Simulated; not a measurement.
## SnTe: energy against strain

SnTe (rock salt, Fm-3m, 32.911 Å³/atom at rest) under an equal strain ε in the (001) plane with the normal axis free, as in a coherent film. PBE in a plane-wave DFT program (PAW, default set), 420 eV, 13×13×13 Γ-centred mesh, Fermi-Dirac smearing 0.05 eV; ions are relaxed within the symmetry of each cell.

Here s stands for strain and y for E less E0.

```
strain (%)  E less E0 (meV/atom)
----------  --------------------
-1.50                       5.82
-1.00                       2.55
-0.50                       0.63
0.00                        0.00
0.50                        0.59
1.00                        2.32
1.50                        5.12
3.00                           ?
```

Fit y of the 7 rows that show it with a parabola. Least squares gives y = 0.002 - 0.1857·s + 2.4305·s². Residuals (row less fit): 0.071, -0.068, -0.072, -0.002, 0.073, 0.073, -0.072; standard error 0.088 (degrees of freedom: 4). Twice the quadratic coefficient over the volume, 2 × 2.4305 meV × 10⁴ × 0.1602 / 32.911 Å³, is twice the biaxial elastic modulus of this plane = 237 ± 4 GPa.

Problem. Estimate the missing y (s = 3.00); what did the run itself give?

Solution. y = 0.002 - 0.1857 × 3.0 + 2.4305 × 3.0² = 21.319 meV/atom. The calculation gives 19.40 meV/atom, 1.919 meV/atom below the prediction (9.9 % of the range of y in the table). The row lies outside the fitted rows, so this is an extrapolation. From the scatter of the fitted rows alone, a prediction at this place has a standard error of 0.336 meV/atom, so the miss is 5.7 times that.

One order more, fitted to all 13 runs of the series, follows each within 0.02, so the miss is the next term of a smooth law. This level leaves no gap over 0.05 eV at strain -1.50, -1.00, -0.50, where the mesh may be coarse. SnTe stands in this structure, which distorts at low temperature. Rows are the converged runs of the series near zero and its far end; series whose fitted rows scatter by over a few per cent of the range, as at a crossing or softening among them, aren't shown in this form. Most that stay on the fit to the last digits aren't either.
